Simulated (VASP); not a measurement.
Sn: energy against strain

Sn (diamond, Fd-3m, 35.363 Å³/atom and stress up to 0.03 GPa in the relaxed cell, cube axes along x, y and z) under a strain ε along a cube axis (axis z), the other axes held. r2SCAN in VASP (plane waves, PAW), 480 eV, 8×8×8 Γ-centred mesh, Methfessel-Paxton smearing 0.10 eV; ions are relaxed, or left where forces stay under 0.02 eV/Å, within the symmetry of each cell.

Here s stands for strain and y for E less E0.

| strain (%) | E less E0 (meV/atom) |
|---|---|
| -1.50 | 1.86 |
| -1.00 | 0.87 |
| -0.50 | 0.25 |
| 0.00 | 0.00 |
| 0.50 | 0.10 |
| 1.00 | 0.56 |
| 1.50 | 1.36 |
| 3.00 | ? |

Question: Using a parabola, estimate the missing y at s = 3.00 from the other rows, showing the fit.

Answer: Least squares gives y = -0.002 - 0.1621·s + 0.7167·s². Residuals (row less fit): 0.006, -0.007, -0.008, 0.002, 0.004, 0.007, -0.007; standard error 0.008 (degrees of freedom: 4). Twice the quadratic coefficient over the volume, 2 × 0.7167 meV × 10⁴ × 0.1602 / 35.363 Å³, is the elastic constant C11 = 64.9 ± 0.3 GPa (± standard error of the fit, which holds the terms cut off). At the withheld row, y = -0.002 - 0.1621 × 3.0 + 0.7167 × 3.0² = 5.962 meV/atom. The calculation gives 5.84 meV/atom, 0.122 meV/atom below the prediction (2.1 % of the range of y in the table). The row lies outside the fitted rows, so this is an extrapolation. From the scatter of the fitted rows alone, a prediction at this place has a standard error of 0.032 meV/atom, so the miss is 3.8 times that.

A polynomial of degree 3 through the 12 other runs of the series gives 5.80 there. This level leaves no gap over 0.05 eV at strain -0.50, 0.00, 0.50, 1.00, 1.50, 3.00 %. Sn is here grey tin, stable below 13 °C. Rows are the converged runs of the series near zero and its far end, less any whose ions stayed unrelaxed beside relaxed ones; series whose fitted rows scatter by over a few per cent of the range, as at a crossing or softening among them, aren't shown in this form. Most that stay on the fit to the last digits aren't either.
